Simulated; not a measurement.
Band offsets of NaF less CaO at a (001) junction, both in the rock salt type on the lattice of CaO, plain interfaces, from a 6/6 superlattice relaxed at PBE. Every level ran on that geometry; hybrids on coarser meshes.

Values marked by level come from PBE (plane waves to 420 eV, PAW); r2SCAN (plane waves to 500 eV, PAW); HSE06 (plane waves to 420 eV, PAW). Geometries and values that name no level are of the first. No spin–orbit coupling; PBE gaps are too small against experiment. Its k-point mesh 7×7×1, Fermi–Dirac width 0.01 eV. HSE06 ran on meshes of its own (6×6×4, 5×5×1); its edges and gaps are taken over the mesh and over extra points off it, mostly where PBE has its edges.

| level | valence offset (eV) | conduction offset (eV) | alignment |
|---|---|---|---|
| PBE | -3.10 | -0.89 | type II |
| r2SCAN | -3.33 | -0.85 | type II |
| HSE06 edges, PBE line-up | (withheld) | (withheld) | (withheld) |
| HSE06 | (withheld) | (withheld) | – |

Question: Fill in the missing entries.

Answer: 
- HSE06 edges, PBE line-up, valence offset (eV): -3.70
- HSE06 edges, PBE line-up, conduction offset (eV): -1.02
- HSE06 edges, PBE line-up, alignment: type II
- HSE06, valence offset (eV): -3.68
- HSE06, conduction offset (eV): -1.00

Against the last row, PBE's valence offset differs by +0.58 eV and its conduction offset by +0.11 eV (PBE less that row).
